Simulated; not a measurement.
**Response to strain in PbTiO3**

Take PbTiO3 (space group P4mm, No. 99; a = 3.8604 Å, c = 4.2601 Å) as the base. Axes: x, y, z lie along a, b, c of the conventional cell.

Strains are applied to the cell and any free atomic positions relax.

Calculations: unnamed code, PBEsol, PAW, cutoff 420 eV, no spin-orbit coupling.

Candidates:
(a) isotropic strain +1.93 %
(b) strain tensor (xx, yy, zz, yz, xz, xy) = (+0.55, −0.29, +0.36, −1.69, −0.80, −0.05) %
(c) uniaxial strain ε_xx = −3.93 %

For the base:

- Band gap = 1.70 eV

Problem. Order them by band gap, lowest first.

Solution. (c) uniaxial strain ε_xx = −3.93 % (1.58 eV), (b) strain tensor (xx, yy, zz, yz, xz, xy) = (+0.55, −0.29, +0.36, −1.69, −0.80, −0.05) % (1.73 eV), (a) isotropic strain +1.93 % (1.79 eV)

Spin-orbit coupling, missing from the scalar runs, can matter with Pb. Whether these cells are dynamically stable was not tested. The final runs are not spin-polarised.
